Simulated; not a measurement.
Base system: HgSe in the zinc blende structure (space group F-43m, No. 216; a = 6.133 Å).

All numbers come from PBEsol, no SOC.

For the base:

| Quantity | Result |
|---|---|
| Band gap | zero |
| Pressure | 0.0 GPa |

It is then changed as follows: the cell is scaled by 0.9950 in all directions, atoms relaxed at fixed cell.

Question: What does the calculation give for the band gap, pressure and energy relative to the base after the change?

Answer: The band gap remains zero; the pressure goes from zero to 0.8 GPa; the energy rises by 1.1 meV/atom.

A case with no gap was solved on a k-mesh chosen for an insulator, which is coarse for it. Spin-orbit coupling, missing from the scalar runs, can matter with Hg. The cells carry an imposed strain or load. Stability against distortions was not tested. The final runs are not spin-polarised. The zero gap itself is no artefact: zinc blende HgSe is known as a semimetal with inverted bands.
